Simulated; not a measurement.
PtS2 on HfS2 (HfS2 octahedral (1T); PtS2 octahedral (1T); the planes next to the gap being S below and S above; facing atoms over hollows or bridges; layers strained to one cell), space group P3m1.

```
CELL_PARAMETERS angstrom
      3.61773     0.00000     0.00000
     -1.80887     3.13305     0.00000
      0.00000     0.00000    26.46000
ATOMIC_POSITIONS crystal
  S  0.66667 0.33333 0.32378
  Hf 0.00000 0.00000 0.37902
  S  0.33333 0.66667 0.43427
  S  0.66667 0.33333 0.58376
  Pt 0.00000 0.00000 0.62928
  S  0.33333 0.66667 0.67483
```

Level of theory: PBE (plane waves to 420 eV, PAW). Scalar-relativistic, without spin–orbit coupling; PBE gaps are too small against experiment. Its k-point mesh 9×9×1, Fermi–Dirac width 0.01 eV. A dipole correction is on. The atoms were relaxed at this level without a dispersion term, in a fixed cell, which leaves the layers too far apart.

Task: List the levels next to the gap at Γ of this cell's zone (1×1 in both layers, so nothing is folded), from the top of the valence band (the table ends after a fixed count of bands, which can cut a degenerate set).

Result: 
```tsv
band	E − E_v (eV)
v4	-0.387
v3	-0.387
v2	0.000
v1	0.000
c1	2.056
c2	2.056
c3	2.746
c4	3.106
```
